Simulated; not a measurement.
Crystal: LiTaO3 (R3c, 10 atoms a cell, 10.5 Å³ an atom); both levels run on this one cell.

Complex bands along the normal of (001) by the program (plane waves, PAW, no spin-orbit coupling). r2SCAN gives a gap of 4.34 eV and a slowest mid-gap decay of 0.414 1/Å.

Task: What does PBE give on the same cell, and what does that do to the current through 2 nm?

Result: Gap 3.90 eV, κ = 0.393 1/Å. The mid-gap transmission through 2 nm changes by exp(2 × 20 × (0.414 − 0.393)) = a factor of 2.3 against r2SCAN.

The program is an electronic-structure code.
